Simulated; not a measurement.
Given:

End structure of the (111)A surface of zinc-blende InP, from a spin-polarised start, In-terminated, 2x2 with 1 H on 4 top atoms (bottom of the slab: 3 H on 4 bottom sites):

```xyz
36
Lattice="8.4287 0.0000 0.0000 -4.2144 7.2995 0.0000 0.0000 0.0000 30.5000" Properties=species:S:1:pos:R:3 pbc="T T T"
P      0.0293    -0.0167     9.6548
P      4.1851    -0.0167     9.6548
P     -2.1072     3.6826     9.6601
P      2.1072     3.6498     9.1398
In     2.1072     1.4052    10.3393
In     6.3215     1.2147    10.3606
In     0.1641     4.7728    10.3390
In     4.0502     4.7728    10.3390
P      2.1072     1.2166    12.9244
P      6.3215     1.2166    12.9244
P      0.0000     4.8663    12.9244
P      4.2144     4.8663    12.9244
In     0.0000     2.4332    13.7846
In     4.2144     2.4332    13.7846
In    -2.1072     6.0829    13.7846
In     2.1072     6.0829    13.7846
P     -0.0053     2.4312    16.3658
P      4.2196     2.4312    16.3658
P     -2.1072     6.0780    16.3691
P      2.1072     6.0837    16.3768
In     0.0096    -0.0039    17.2297
In     4.2047    -0.0039    17.2297
In    -2.1072     3.6551    17.2393
In     2.1072     3.6441    17.2222
P      0.0635    -0.0270    19.8356
P      4.1508    -0.0270    19.8356
P     -2.1072     3.7230    19.8586
P      2.1072     3.6242    19.8028
In     2.1072     1.2730    20.8019
In     6.3215     1.2221    20.1001
In     0.0653     4.8388    20.8246
In     4.1491     4.8388    20.8246
H     -0.0240     0.0129     8.2301
H      4.2384     0.0129     8.2301
H     -2.1072     3.6229     8.2354
H      2.1072     1.2220    22.5439
```

Slab: 36 atoms, 14.4 Å thick at the start with caps and adatoms; k 3x3x1, smearing 0.025 eV, dipole-corrected; 8 atoms held, the rest relaxed; start symmetry kept, larger cells not searched; spin-polarised from one start with parallel moments (other orders not tried), ending with about 1.8 μB a cell, a value that depends on the mesh; orders that need a larger cell were not tried, no spin-orbit, no U. The slab shows no gap on its mesh. It is one candidate, not shown to be the stable structure of the face.

### Question
What is the computed work function of the top face (unnamed code with PBE)?

### Answer
4.24 eV
